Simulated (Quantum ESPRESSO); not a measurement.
## Quantum ESPRESSO run on BaSiGe (P2_13, 12 atoms in the cell): self-consistent single point

Method of the run: PBEsol, PseudoDojo standard norm-conserving (PBESOL) pseudopotentials (plane waves; Quantum ESPRESSO).

Input:

```fortran
&control
  calculation = 'scf'
  prefix = 'run'
  outdir = './work'
  pseudo_dir = './'
  tprnfor = .true.
  tstress = .true.
/
&system
  ibrav = 0
  nat = 12
  ntyp = 3
  ecutwfc = 80
  occupations = 'smearing'
  smearing = 'gauss'
  degauss = 0.0073499
/
&electrons
  conv_thr = 1.0d-10
  mixing_beta = 0.4
/
ATOMIC_SPECIES
Ba   137.3270  Ba.upf
Si    28.0850  Si.upf
Ge    72.6300  Ge.upf
ATOMIC_POSITIONS angstrom
Ba    2.52841014    5.90954164    4.23385286
Ba    0.85272136    0.85272136    0.85272136
Ba    5.90954164    4.23385286    2.52841014
Ba    4.23385286    2.52841014    5.90954164
Si    0.52231719    3.90344869    6.23994581
Si    2.85881431    2.85881431    2.85881431
Si    3.90344869    6.23994581    0.52231719
Si    6.23994581    0.52231719    3.90344869
Ge    4.54424074    1.16310924    2.21802226
Ge    5.59915376    5.59915376    5.59915376
Ge    1.16310924    2.21802226    4.54424074
Ge    2.21802226    4.54424074    1.16310924
K_POINTS automatic
2 2 2  0 0 0
CELL_PARAMETERS angstrom
   6.76226300     0.00000000     0.00000000
   0.00000000     6.76226300     0.00000000
   0.00000000     0.00000000     6.76226300
```

Output (repeated stretches shortened):

```
     Message from routine setup:
     using ibrav=0 with symmetry is DISCOURAGED, use correct ibrav instead
     G-vector sticks info
     --------------------
     sticks:   dense  smooth     PW     G-vecs:    dense   smooth      PW
     Sum        4165    4165   1137               201709   201709   28991

     bravais-lattice index     =            0
     lattice parameter (alat)  =      12.7788  a.u.
     unit-cell volume          =    2086.7613 (a.u.)^3
     number of atoms/cell      =           12
     number of atomic types    =            3
     number of electrons       =       112.00
     number of Kohn-Sham states=           67
     kinetic-energy cutoff     =      80.0000  Ry
     charge density cutoff     =     320.0000  Ry
     scf convergence threshold =      1.0E-10
     mixing beta               =       0.4000
     number of iterations used =            8  plain     mixing
     Exchange-correlation= PBESOL
                           (   1   4  10   8   0   0   0)

     crystal axes: (cart. coord. in units of alat)
               a(1) = (   1.000000   0.000000   0.000000 )
               a(2) = (   0.000000   1.000000   0.000000 )
               a(3) = (   0.000000   0.000000   1.000000 )

     reciprocal axes: (cart. coord. in units 2 pi/alat)
               b(1) = (  1.000000  0.000000  0.000000 )
               b(2) = (  0.000000  1.000000  0.000000 )
               b(3) = (  0.000000  0.000000  1.000000 )

     ./Ba.upf
     Pseudo is Norm-conserving + core correction, Zval = 10.0
     Using radial grid of 1938 points,  8 beta functions with:

     ./Si.upf
     Pseudo is Norm-conserving + core correction, Zval =  4.0
     Using radial grid of 1510 points,  6 beta functions with:

     ./Ge.upf
     Pseudo is Norm-conserving + core correction, Zval = 14.0
     Using radial grid of 1560 points,  6 beta functions with:

     atomic species   valence    mass     pseudopotential
     Ba               10.00   137.32700     Ba( 1.00)
     Si                4.00    28.08500     Si( 1.00)
     Ge               14.00    72.63000     Ge( 1.00)

     12 Sym. Ops. (no inversion) found ( 9 have fractional translation)

   Cartesian axes

     site n.     atom                  positions (alat units)
         1        Ba     tau(   1) = (   0.3739000   0.8739000   0.6261000  )
         2        Ba     tau(   2) = (   0.1261000   0.1261000   0.1261000  )
         3        Ba     tau(   3) = (   0.8739000   0.6261000   0.3739000  )
         4        Ba     tau(   4) = (   0.6261000   0.3739000   0.8739000  )
         5        Si     tau(   5) = (   0.0772400   0.5772400   0.9227600  )
         6        Si     tau(   6) = (   0.4227600   0.4227600   0.4227600  )
         7        Si     tau(   7) = (   0.5772400   0.9227600   0.0772400  )
         8        Si     tau(   8) = (   0.9227600   0.0772400   0.5772400  )
         9        Ge     tau(   9) = (   0.6720000   0.1720000   0.3280000  )
        10        Ge     tau(  10) = (   0.8280000   0.8280000   0.8280000  )
        11        Ge     tau(  11) = (   0.1720000   0.3280000   0.6720000  )
        12        Ge     tau(  12) = (   0.3280000   0.6720000   0.1720000  )

     number of k points=     4  Gaussian smearing, width (Ry)=  0.0073
                       cart. coord. in units 2pi/alat
        k(    1) = (   0.0000000   0.0000000   0.0000000), wk =   0.2500000
        k(    2) = (   0.0000000   0.0000000  -0.5000000), wk =   0.7500000
        k(    3) = (   0.0000000  -0.5000000  -0.5000000), wk =   0.7500000
        k(    4) = (  -0.5000000  -0.5000000  -0.5000000), wk =   0.2500000

     Dense  grid:   201709 G-vectors     FFT dimensions: (  80,  80,  80)

     Initial potential from superposition of free atoms

     starting charge     111.9335, renormalised to     112.0000

     Self-consistent Calculation

     iteration #  1     ecut=    80.00 Ry     beta= 0.40
     Davidson diagonalization with overlap
     ethr =  1.00E-02,  avg # of iterations =  6.2

     Threshold (ethr) on eigenvalues was too large:
     Diagonalizing with lowered threshold

     Davidson diagonalization with overlap
     ethr =  1.89E-04,  avg # of iterations =  9.8

     total energy              =    -971.89481148 Ry
     estimated scf accuracy    <       0.15943989 Ry

     iteration #  2     ecut=    80.00 Ry     beta= 0.40
     Davidson diagonalization with overlap
     ethr =  1.42E-04,  avg # of iterations =  2.8

     total energy              =    -971.90258647 Ry
     estimated scf accuracy    <       0.02822567 Ry

     iteration #  3     ecut=    80.00 Ry     beta= 0.40
     Davidson diagonalization with overlap
     ethr =  2.52E-05,  avg # of iterations =  7.0

     total energy              =    -971.90602303 Ry
     estimated scf accuracy    <       0.00358111 Ry

   [... 6 blocks of this kind left out ...]

     iteration # 10     ecut=    80.00 Ry     beta= 0.40
     Davidson diagonalization with overlap
     ethr =  4.75E-12,  avg # of iterations =  5.8

     total energy              =    -971.90709873 Ry
     estimated scf accuracy    <          6.8E-10 Ry

     iteration # 11     ecut=    80.00 Ry     beta= 0.40
     Davidson diagonalization with overlap
     ethr =  6.08E-13,  avg # of iterations =  5.2

     End of self-consistent calculation

          k = 0.0000 0.0000 0.0000 ( 25269 PWs)   bands (ev):

   -18.2196 -18.1419 -18.1419 -18.1419 -14.6980 -14.6980 -14.6980 -14.6952
   -14.6952 -14.6952 -14.6935 -14.6935 -14.6132 -14.6132 -14.6132 -14.6124
   -14.6124 -14.6108 -14.6108 -14.6108 -14.5993 -14.5983 -14.5983 -14.5983
    -3.7412  -3.7412  -3.7412  -3.6940  -3.6940  -3.6940  -3.4099  -3.4099
    -3.3000  -3.3000  -3.3000  -3.2443  -1.3267   0.4800   0.4800   0.4800
     2.5762   2.5762   2.5762   6.2985   6.2985   6.3075   6.3075   6.3075
     7.4851   7.5696   7.9942   7.9942   7.9942   9.2591   9.2591   9.2591
    10.2933  10.2933  10.2933  11.7170  11.7170  11.7170  11.9482  12.1868
    12.6964  12.6966  12.6967

          k = 0.0000 0.0000-0.5000 ( 25140 PWs)   bands (ev):

   -18.1885 -18.1885 -18.1341 -18.1341 -14.6982 -14.6982 -14.6963 -14.6963
   -14.6945 -14.6945 -14.6941 -14.6941 -14.6129 -14.6129 -14.6127 -14.6127
   -14.6121 -14.6121 -14.6109 -14.6109 -14.5989 -14.5989 -14.5982 -14.5982
    -3.8497  -3.8497  -3.7699  -3.7699  -3.5906  -3.5906  -3.3819  -3.3819
    -3.3160  -3.3160  -3.3134  -3.3134  -0.5009  -0.5009   0.7764   0.7764
     2.0665   2.0665   4.7172   4.7172   6.1107   6.1107   6.3385   6.3385
     7.8944   7.8944   7.9739   7.9739   8.0537   8.0537   9.4140   9.4140
    10.4929  10.4929  11.1333  11.1333  11.4450  11.4450  11.8780  11.8780
    12.3555  12.3556  12.5903

   [... 2 blocks of this kind left out ...]

     the Fermi energy is     9.8086 ev

!    total energy              =    -971.90709873 Ry
     estimated scf accuracy    <          5.0E-11 Ry
     smearing contrib. (-TS)   =      -0.00000000 Ry
     internal energy E=F+TS    =    -971.90709873 Ry

     The total energy is F=E-TS. E is the sum of the following terms:
     one-electron contribution =    -418.68836624 Ry
     hartree contribution      =     272.55452622 Ry
     xc contribution           =    -237.69888419 Ry
     ewald contribution        =    -588.07437452 Ry

     convergence has been achieved in  11 iterations

     Forces acting on atoms (cartesian axes, Ry/au):

     atom    1 type  1   force =    -0.00061185   -0.00061185    0.00061185
     atom    2 type  1   force =     0.00061185    0.00061185    0.00061185
     atom    3 type  1   force =    -0.00061185    0.00061185   -0.00061185
     atom    4 type  1   force =     0.00061185   -0.00061185   -0.00061185
     atom    5 type  2   force =     0.00109736    0.00109736   -0.00109736
     atom    6 type  2   force =    -0.00109736   -0.00109736   -0.00109736
     atom    7 type  2   force =     0.00109736   -0.00109736    0.00109736
     atom    8 type  2   force =    -0.00109736    0.00109736    0.00109736
     atom    9 type  3   force =    -0.00177103   -0.00177103    0.00177103
     atom   10 type  3   force =     0.00177103    0.00177103    0.00177103
     atom   11 type  3   force =    -0.00177103    0.00177103   -0.00177103
     atom   12 type  3   force =     0.00177103   -0.00177103   -0.00177103

     Total force =     0.007522     Total SCF correction =     0.000005

          total   stress  (Ry/bohr**3)                   (kbar)     P=        2.01
   0.00001367   0.00000000   0.00000000            2.01        0.00        0.00
   0.00000000   0.00001367   0.00000000            0.00        2.01        0.00
   0.00000000   0.00000000   0.00001367            0.00        0.00        2.01

   JOB DONE.
```

The run converged in 11 iterations.

The starting cell comes from a database of computed structures (which also holds hypothetical and non-ambient phases and stackings), without a prior relaxation at this level. Its lattice was rescaled by a random factor within 2.5 % of one.

Cost on one core of a shared machine: roughly 6 min.
